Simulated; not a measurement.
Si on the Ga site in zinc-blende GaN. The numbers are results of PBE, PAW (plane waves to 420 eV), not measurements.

Input:

Input:
```yaml
crystal:
  lattice:
    - [9.0971308, 0.0, 0.0]
    - [0.0, 0.0, -9.0971308]
    - [0.0, 9.0971308, 0.0]
  atoms:
    - { symbol: Si, position: [-0.0015228697, 0.0036085965, 0.0053065371] }
    - { symbol: Ga, position: [0.0060510401, 0.2526222731, 0.2499049496] }
    - { symbol: Ga, position: [0.2457781399, -0.0041863649, 0.2528549402] }
    - { symbol: Ga, position: [0.2469541604, 0.2558422171, -0.0003029825] }
    - { symbol: N, position: [0.1290207729, 0.128225545, 0.3791145695] }
    - { symbol: N, position: [0.1210226954, 0.3767776316, 0.1200480801] }
    - { symbol: N, position: [0.3735652796, 0.128695827, 0.1302709465] }
    - { symbol: N, position: [0.3757233808, 0.374329031, 0.3749273321] }
    - { symbol: Ga, position: [-0.0006680845, -0.0000130083, 0.5007295572] }
    - { symbol: Ga, position: [0.0011697118, 0.2470458988, 0.7442202511] }
    - { symbol: Ga, position: [0.2532744897, 0.0053390453, 0.752067063] }
    - { symbol: Ga, position: [0.2501076274, 0.2490937879, 0.5003820417] }
    - { symbol: N, position: [0.1274341256, 0.1266251824, 0.8690894796] }
    - { symbol: N, position: [0.1256524304, 0.3752622518, 0.6256959299] }
    - { symbol: N, position: [0.375096054, 0.1259197786, 0.6246485162] }
    - { symbol: N, position: [0.3754503141, 0.3757603177, 0.8745551472] }
    - { symbol: Ga, position: [-0.0006674096, 0.4993161208, -0.0002561903] }
    - { symbol: Ga, position: [-0.0029275588, 0.7504376121, 0.2558939234] }
    - { symbol: Ga, position: [0.2496237543, 0.500503274, 0.2507641428] }
    - { symbol: Ga, position: [0.246632773, 0.7541302051, 0.0038863383] }
    - { symbol: N, position: [0.1252967357, 0.6248117976, 0.3759248176] }
    - { symbol: N, position: [0.1226096072, 0.8695985298, 0.1220656211] }
    - { symbol: N, position: [0.3749556686, 0.6241814993, 0.1255539415] }
    - { symbol: N, position: [0.3749467285, 0.8757024506, 0.3756946115] }
    - { symbol: Ga, position: [0.0005789865, 0.4993788581, 0.5005076585] }
    - { symbol: Ga, position: [0.0048492883, 0.7458761727, 0.7517259459] }
    - { symbol: Ga, position: [0.2509119559, 0.4997294026, 0.7502717966] }
    - { symbol: Ga, position: [0.2502673587, 0.7509299937, 0.5002058906] }
    - { symbol: N, position: [0.1268778877, 0.6249997428, 0.8686775025] }
    - { symbol: N, position: [0.1263149713, 0.8810055744, 0.6273883811] }
    - { symbol: N, position: [0.3757187767, 0.6256583968, 0.6248307855] }
    - { symbol: N, position: [0.3786450232, 0.8696875865, 0.8764115614] }
    - { symbol: Ga, position: [0.5004200405, -0.0007956888, -0.0004113456] }
    - { symbol: Ga, position: [0.5001769711, 0.2493480747, 0.2492772037] }
    - { symbol: Ga, position: [0.7468574444, -0.0041708899, 0.2459715439] }
    - { symbol: Ga, position: [0.746756243, 0.2504936192, -0.005721435] }
    - { symbol: N, position: [0.6240310853, 0.1248006123, 0.3749855526] }
    - { symbol: N, position: [0.6241557288, 0.3746038992, 0.1246697423] }
    - { symbol: N, position: [0.880997371, 0.1240488175, 0.1224256593] }
    - { symbol: N, position: [0.8751372809, 0.3740303208, 0.3748598713] }
    - { symbol: Ga, position: [0.5008663584, -0.0004758258, 0.5000421036] }
    - { symbol: Ga, position: [0.5003097991, 0.2508896037, 0.7503023071] }
    - { symbol: Ga, position: [0.7506544138, -0.0048700943, 0.7543993592] }
    - { symbol: Ga, position: [0.7502178718, 0.2509542189, 0.5001440765] }
    - { symbol: N, position: [0.6304936381, 0.1244075342, 0.8713986999] }
    - { symbol: N, position: [0.6256473797, 0.3757343717, 0.6248573201] }
    - { symbol: N, position: [0.8780441163, 0.1241343085, 0.6192134318] }
    - { symbol: N, position: [0.8783843589, 0.3700148391, 0.8723177018] }
    - { symbol: Ga, position: [0.5002348614, 0.4990871405, -0.0003004789] }
    - { symbol: Ga, position: [0.500424485, 0.7498309294, 0.2491225107] }
    - { symbol: Ga, position: [0.7496384047, 0.5008502767, 0.2496463927] }
    - { symbol: Ga, position: [0.7473802426, 0.7523892959, -0.0055613464] }
    - { symbol: N, position: [0.6241210591, 0.6253329868, 0.3746912242] }
    - { symbol: N, position: [0.6225256519, 0.8806024435, 0.1274475835] }
    - { symbol: N, position: [0.8711989998, 0.6300911238, 0.123229889] }
    - { symbol: N, position: [0.8735154418, 0.8701050436, 0.3791636434] }
    - { symbol: Ga, position: [0.5008556502, 0.4997339955, 0.5004193617] }
    - { symbol: Ga, position: [0.5008448701, 0.7495038046, 0.7501369108] }
    - { symbol: Ga, position: [0.7493330011, 0.4992731992, 0.7500750524] }
    - { symbol: Ga, position: [0.749445003, 0.7500360029, 0.4991818057] }
    - { symbol: N, position: [0.6252891867, 0.6250548622, 0.8759445216] }
    - { symbol: N, position: [0.6243993887, 0.8742754151, 0.6253049633] }
    - { symbol: N, position: [0.8745327597, 0.6244365846, 0.6256655895] }
    - { symbol: N, position: [0.8789949266, 0.8783435871, 0.8709550743] }
  host:
    repeats: [2, 2, 2]
    atoms:
      - { symbol: Ga, position: [0.0, 0.0, 0.0] }
      - { symbol: Ga, position: [0.0, 0.5, 0.5] }
      - { symbol: Ga, position: [0.5, 0.0, 0.5] }
      - { symbol: Ga, position: [0.5, 0.5, 0.0] }
      - { symbol: N, position: [0.25, 0.25, 0.75] }
      - { symbol: N, position: [0.25, 0.75, 0.25] }
      - { symbol: N, position: [0.75, 0.25, 0.25] }
      - { symbol: N, position: [0.75, 0.75, 0.75] }
basis:
  ecutwfc: 420
  ecutrho_ratio: 4
  xc_grid: 2
kpoints:
  mp_grid: { grid: [2, 2, 2], shift: [0.5, 0.5, 0.5] }
hamiltonian:
  xc: pbe
  dispersion: none
  pseudopotentials: { kind: paw }
total_charge: 1
scf:
  n_extra_bands: 22
  occupations: { method: fermi_dirac, width: 0.01 }
relax:
  f_tol: 0.02
  max_steps: 90
checkpoint:
  write: qp1m0.run
  write_every: 1000
output:
  forces: true
  charged_corrections:
    epsilon: 6.15
    static_epsilon: 11.002
    defect_position: [0.0, 0.0, 0.0]
```

Log, shortened and rounded:

```
Relaxation: its limit of steps is 90 (relax.max_steps)
WARN dft: RAYON_NUM_THREADS=4 ignored (pool sized by the plan → 4); use --threads N
Pseudopotentials: kind: paw
Pseudopotential: Si, paw, valence charge 4
Pseudopotential: Ga, paw, valence charge 13
Pseudopotential: N, paw, valence charge 5
Functional definition: PBE
Crystal: 64 atoms, lattice volume = 752.858 Å³
Basis set: ecut = 420 eV, 14771 PW (Γ), exchange–correlation on 128×128×128 points (8 copies of the dense FFT grid, shifted against one another)
Bands: 305, of which v1, the nominal top of the filled ones, is band 283 counted from 1 (282 counted from 0)
Symmetry: 1 space group operations
Space group: P1 (ITA 1), of the structure as read, at distance tolerance 9.1e-5 Å
k-points: 4 of 8 (time reversal used)
Initial density: superposition of atomic densities (neutral atoms scaled as one to the charged cell's electrons …
Initial wavefunctions: pseudopotential atomic-orbital guess
Eigensolver: davidson
Functional: x = pbe(κ = 0.804, μ = 0.219515), c = pbe(β = 0.066725)
SCF iter   1: F=—  HF=-130235.955565 eV  |F-HF|=—  |Δ(HF+E_count)|=         —  Δρ=7.70e-3  dr2=3.13e-1  ethr=1.77e-3  ⟨swp⟩=6.0  Hψ=4383  notcnv=0  defer=26
all-band conjugate gradients solve this SCF's bands
preconditioner: auto → Resta (q_TF=auto, 2.602 Å⁻¹)
SCF iter   2: F=—  HF=-130235.853765 eV  |F-HF|=—  |Δ(HF+E_count)|=   1.02e-1  Δρ=2.36e-3  dr2=4.42e-2  ethr=5.54e-5  ⟨swp⟩=2.0  Hψ=2548  notcnv=0  defer=56
SCF iter   3: F=—  HF=-130235.832609 eV  |F-HF|=—  |Δ(HF+E_count)|=   2.12e-2  Δρ=1.25e-3  dr2=1.34e-2  ethr=7.80e-6  ⟨swp⟩=2.0  Hψ=2200  notcnv=0  defer=56
SCF iter   4: F=—  HF=-130235.829080 eV  |F-HF|=—  |Δ(HF+E_count)|=   3.53e-3  Δρ=3.81e-4  dr2=8.02e-4  ethr=2.36e-6  ⟨swp⟩=2.0  Hψ=2277  notcnv=0  defer=56
SCF iter   5: F=—  HF=-130235.830982 eV  |F-HF|=—  |Δ(HF+E_count)|=   1.90e-3  Δρ=1.95e-4  dr2=2.32e-4  ethr=1.42e-7  ⟨swp⟩=2.0  Hψ=2338  notcnv=0  defer=56
SCF iter   6: F=—  HF=-130235.830942 eV  |F-HF|=—  |Δ(HF+E_count)|=   4.03e-5  Δρ=3.66e-5  dr2=1.18e-5  ethr=4.10e-8  ⟨swp⟩=2.0  Hψ=2310  notcnv=0  defer=56
SCF iter   7: F=-130235.830950 eV  HF=-130235.830951 eV  |F-HF|=1.25e-6  |Δ(HF+E_count)|=   9.67e-6  Δρ=2.22e-5  dr2=3.83e-6  ethr=1.77e-9  ⟨swp⟩=4.0  Hψ=3634  notcnv=0
SCF 1 converged in 7 iterations: F = -130235.830950 eV  dr2 = 3.83e-6
relax step   1: F+E_penalty+E_count = -130235.83095001 eV  Δ(F+E_penalty+E_count) = +0.000e0 eV  max|allowed force component| = 2.721e0 eV/Å  Δτ_max = 0.0000 Å  (7 SCF iters, dr2 threshold 1.00e-5 eV, accepted)
relax step   2: F+E_penalty+E_count = -130237.22963575 eV  Δ(F+E_penalty+E_count) = -1.399e0 eV  max|allowed force component| = 1.468e0 eV/Å  Δτ_max = 0.1093 Å  (6 SCF iters, dr2 threshold 1.00e-4 eV, accepted)
relax step   3: F+E_penalty+E_count = -130237.70323703 eV  Δ(F+E_penalty+E_count) = -4.736e-1 eV  max|allowed force component| = 9.146e-1 eV/Å  Δτ_max = 0.1611 Å  (6 SCF iters, dr2 threshold 1.00e-4 eV, accepted)
relax step   4: F+E_penalty+E_count = -130237.79879779 eV  Δ(F+E_penalty+E_count) = -9.556e-2 eV  max|allowed force component| = 2.654e-2 eV/Å  Δτ_max = 0.0531 Å  (5 SCF iters, dr2 threshold 1.00e-4 eV, accepted)
relax step   5: F+E_penalty+E_count = -130237.79881713 eV  Δ(F+E_penalty+E_count) = -1.934e-5 eV  max|allowed force component| = 2.652e-2 eV/Å  Δτ_max = 0.0000 Å  (5 SCF iters, accepted)
relax step   6: F+E_penalty+E_count = -130237.79935606 eV  Δ(F+E_penalty+E_count) = -5.389e-4 eV  max|allowed force component| = 1.730e-3 eV/Å  Δτ_max = 0.0032 Å  (6 SCF iters, accepted)
NSCF: frozen V_eff on 4 k-points
the band table was solved once a step of the walk had ended and its energy, with any forces and stress, was formed, with the checks that follow a solve (4251 …
SCF converged after 6 iterations
Free energy (F): -130237.799356 eV
Harris-Foulkes:  -130237.799356 eV  (|F-HF|=9.07e-9)
Internal energy: -130237.799356 eV  (E = F + TS)
E sigma→0 (E₀):  -130237.799356 eV
Fermi energy:    10.417586 eV
--- Per-component energies (eV) ---
  E_band       = -395.351101
  E_kinetic    = 7781.074471
  E_local      = -61914.047560  (includes V_loc(G=0)·N_el)
  E_nonlocal   = 14767.428787
  E_hartree    = 28402.973850
  E_xc         = -4083.984179
  E_vxc        = -4249.809926  (∫ρ·V_xc dr)
  E_paw        = -66371.618992  (= ΣΔE_a)
  E_vpaw       = -13585.948657  (= ΣTr[D̂ρ^β])
  E_aug_tail   = 0.000831  (compensation charges beyond the density's cutoff)
  E_ewald      = -48819.626566
  E_smearing   = -0.000000  (= −TS)
  E_closure    = -0.000000  (closes the sum)
  E_deformation_potential = 17.407772  (in the stress; not in F)
  Σ components = -130237.799356   (vs F -130237.799356, Δ=0.00e0)
  [band-id]    e_kinetic+e_local+e_nonlocal+2·e_hartree+e_vxc+e_vpaw+e_augmentation_tail = -395.354352   (vs E_band -395.351101, Δ=-3.25e-3)
--- Forces (eV/Å), atoms counted from 1 ---
  atom   1  Si    -0.00062639    -0.00016314     0.00014868
  atom   2  Ga     0.00012243     0.00143270    -0.00139217
  atom   3  Ga     0.00151860     0.00117141     0.00003037
  atom   4  Ga     0.00141434    -0.00003209    -0.00121632
  atom   5  N     -0.00026673    -0.00053000     0.00030932
  atom   6  N     -0.00033345    -0.00019942     0.00065457
  atom   7  N     -0.00079732    -0.00025157     0.00021786
  atom   8  N     -0.00028534    -0.00006462     0.00021798
  atom   9  Ga    -0.00001239     0.00002425     0.00008501
  atom  10  Ga    -0.00024478    -0.00121690    -0.00123940
  atom  11  Ga     0.00169371    -0.00140247     0.00001111
  atom  12  Ga     0.00050045     0.00008741    -0.00045933
  atom  13  N      0.00000450     0.00043267     0.00015658
  atom  14  N     -0.00011790     0.00005655     0.00015965
  atom  15  N     -0.00023329     0.00026811     0.00011762
  atom  16  N     -0.00041949     0.00017587     0.00019898
  atom  17  Ga    -0.00003607    -0.00002008     0.00006106
  atom  18  Ga    -0.00015390     0.00123504     0.00148771
  atom  19  Ga     0.00022368    -0.00001806    -0.00026591
  atom  20  Ga     0.00157610    -0.00014778     0.00151710
  atom  21  N     -0.00017312    -0.00010949    -0.00014193
  atom  22  N      0.00002007    -0.00027566    -0.00047013
  atom  23  N     -0.00037095    -0.00005470    -0.00027095
  atom  24  N     -0.00039766    -0.00026091    -0.00019743
  atom  25  Ga    -0.00002708     0.00012563    -0.00007173
  atom  26  Ga    -0.00017801    -0.00129661     0.00132529
  atom  27  Ga     0.00048513    -0.00016168     0.00006086
  atom  28  Ga     0.00046032     0.00003628     0.00048825
  atom  29  N     -0.00036718     0.00017966    -0.00073695
  atom  30  N     -0.00035185     0.00076137    -0.00034742
  atom  31  N     -0.00043966     0.00013008    -0.00014064
  atom  32  N     -0.00080423     0.00032699    -0.00028495
  atom  33  Ga     0.00002598    -0.00001208     0.00002304
  atom  34  Ga    -0.00000248     0.00016189    -0.00035160
  atom  35  Ga    -0.00163723     0.00149479    -0.00003572
  atom  36  Ga    -0.00129396     0.00006092    -0.00105479
  atom  37  N      0.00025361    -0.00000338     0.00009092
  atom  38  N      0.00018618    -0.00012694     0.00009477
  atom  39  N      0.00032325    -0.00033857     0.00004446
  atom  40  N      0.00022141    -0.00018542     0.00025796
  atom  41  Ga     0.00007419    -0.00007389    -0.00011374
  atom  42  Ga     0.00006636    -0.00030437    -0.00030179
  atom  43  Ga    -0.00172915    -0.00132322    -0.00007591
  atom  44  Ga    -0.00030980    -0.00042481    -0.00021004
  atom  45  N      0.00071045     0.00040754     0.00020086
  atom  46  N      0.00010488     0.00026953     0.00014325
  atom  47  N      0.00037976     0.00063493     0.00022248
  atom  48  N      0.00047009     0.00035043     0.00085990
  atom  49  Ga     0.00030193    -0.00015392     0.00010888
  atom  50  Ga    -0.00000663     0.00011071     0.00040917
  atom  51  Ga    -0.00029128     0.00013023     0.00011822
  atom  52  Ga    -0.00165001    -0.00013895     0.00122558
  atom  53  N      0.00024024    -0.00025224    -0.00031545
  atom  54  N      0.00078469    -0.00022016    -0.00039428
  atom  55  N      0.00024965    -0.00038954    -0.00088067
  atom  56  N      0.00041427    -0.00068682    -0.00021020
  atom  57  Ga     0.00012331    -0.00006753     0.00001560
  atom  58  Ga     0.00044337    -0.00008956     0.00025112
  atom  59  Ga    -0.00035098    -0.00020030     0.00007039
  atom  60  Ga    -0.00050385     0.00017418     0.00039908
  atom  61  N      0.00012333     0.00026263    -0.00018447
  atom  62  N      0.00011325     0.00008795    -0.00010122
  atom  63  N      0.00021158     0.00025003    -0.00017662
  atom  64  N      0.00059983     0.00032566    -0.00013288
  max |Σ_I F_I| component: 3.15e-5 eV/Å
--- Charged-cell corrections in eV (Makov–Payne, q = +1.000 e, ε = 11.002) ---
  F (periodic)     = -130237.799356  (uncorrected; the corrections below are reported, never added to it)
  E_corr1          = +0.204104  (monopole, q²α_M/2εL)
  F Makov-Payne    = -130237.595252  (F + E_corr1; no measured alignment; for a localised charge, not one spread in a band: unchecked)
  no potential alignment in this run, which stands beside a crystal …
--- Band table (eV) ---
--- Relaxed structure (6 steps of the walk, 6 accepted, 0 SCFs on fresh bases) ---
  F+E_penalty+E_count = -130237.79935606 eV   max|allowed force component| = 1.730e-3 eV/Å
  atoms:
    - { symbol: Si, position: [0.000231, 0.000141, -0.000204] }
    - { symbol: Ga, position: [0.002351, 0.249204, 0.248856] }
    - { symbol: Ga, position: [0.249291, 0.002267, 0.248860] }
    - { symbol: Ga, position: [0.249292, 0.249204, 0.001921] }
    - { symbol: N, position: [0.124919, 0.124834, 0.374733] }
    - { symbol: N, position: [0.124922, 0.375080, 0.124488] }
    - { symbol: N, position: [0.375169, 0.124832, 0.124488] }
    - { symbol: N, position: [0.375067, 0.374975, 0.374633] }
    - { symbol: Ga, position: [0.000228, 0.000142, 0.499795] }
    - { symbol: Ga, position: [-0.001896, 0.249206, 0.750732] }
    - { symbol: Ga, position: [0.249288, -0.001985, 0.750733] }
    - { symbol: Ga, position: [0.250118, 0.250029, 0.500041] }
    - { symbol: N, position: [0.114500, 0.114415, 0.885521] }
    - { symbol: N, position: [0.124616, 0.373439, 0.626497] }
    - { symbol: N, position: [0.373525, 0.124526, 0.626497] }
    - { symbol: N, position: [0.373528, 0.373439, 0.875408] }
    - { symbol: Ga, position: [0.000229, 0.500141, -0.000204] }
    - { symbol: Ga, position: [-0.001896, 0.751078, 0.248860] }
    - { symbol: Ga, position: [0.250122, 0.500384, 0.249690] }
    - { symbol: Ga, position: [0.249290, 0.751079, -0.002327] }
    - { symbol: N, position: [0.124617, 0.626842, 0.373093] }
    - { symbol: N, position: [0.114500, 0.885866, 0.114071] }
    - { symbol: N, position: [0.373527, 0.626842, 0.124184] }
    - { symbol: N, position: [0.373528, 0.875754, 0.373095] }
    - { symbol: Ga, position: [0.000229, 0.500140, 0.499793] }
    - { symbol: Ga, position: [0.002356, 0.751077, 0.750732] }
    - { symbol: Ga, position: [0.250119, 0.499894, 0.749903] }
    - { symbol: Ga, position: [0.250119, 0.750251, 0.499547] }
    - { symbol: N, position: [0.124922, 0.625201, 0.875104] }
    - { symbol: N, position: [0.124920, 0.875448, 0.624854] }
    - { symbol: N, position: [0.375066, 0.625304, 0.624958] }
    - { symbol: N, position: [0.375167, 0.875448, 0.875103] }
    - { symbol: Ga, position: [0.500230, 0.000140, -0.000206] }
    - { symbol: Ga, position: [0.500477, 0.250029, 0.249688] }
    - { symbol: Ga, position: [0.751168, -0.001986, 0.248855] }
    - { symbol: Ga, position: [0.751164, 0.249207, -0.002333] }
    - { symbol: N, position: [0.626932, 0.124525, 0.373093] }
    - { symbol: N, position: [0.626929, 0.373439, 0.124183] }
    - { symbol: N, position: [0.885954, 0.114414, 0.114067] }
    - { symbol: N, position: [0.875840, 0.373438, 0.373095] }
    - { symbol: Ga, position: [0.500230, 0.000139, 0.499797] }
    - { symbol: Ga, position: [0.499980, 0.250031, 0.749904] }
    - { symbol: Ga, position: [0.751170, 0.002265, 0.750734] }
    - { symbol: Ga, position: [0.750337, 0.250031, 0.499552] }
    - { symbol: N, position: [0.625289, 0.124832, 0.875101] }
    - { symbol: N, position: [0.625391, 0.374977, 0.624958] }
    - { symbol: N, position: [0.875537, 0.124833, 0.624857] }
    - { symbol: N, position: [0.875535, 0.375084, 0.875101] }
    - { symbol: Ga, position: [0.500227, 0.500143, -0.000203] }
    - { symbol: Ga, position: [0.499982, 0.750250, 0.249689] }
    - { symbol: Ga, position: [0.750335, 0.499893, 0.249690] }
    - { symbol: Ga, position: [0.751169, 0.751075, 0.001923] }
    - { symbol: N, position: [0.625390, 0.625303, 0.374635] }
    - { symbol: N, position: [0.625289, 0.875445, 0.124487] }
    - { symbol: N, position: [0.875537, 0.625198, 0.124492] }
    - { symbol: N, position: [0.875536, 0.875449, 0.374735] }
    - { symbol: Ga, position: [0.500227, 0.500140, 0.499797] }
    - { symbol: Ga, position: [0.500472, 0.750250, 0.749903] }
    - { symbol: Ga, position: [0.750336, 0.500391, 0.749902] }
    - { symbol: Ga, position: [0.750339, 0.750251, 0.500042] }
    - { symbol: N, position: [0.626930, 0.626843, 0.875408] }
    - { symbol: N, position: [0.626932, 0.875754, 0.626499] }
    - { symbol: N, position: [0.875843, 0.626843, 0.626495] }
    - { symbol: N, position: [0.885956, 0.885867, 0.885523] }
```
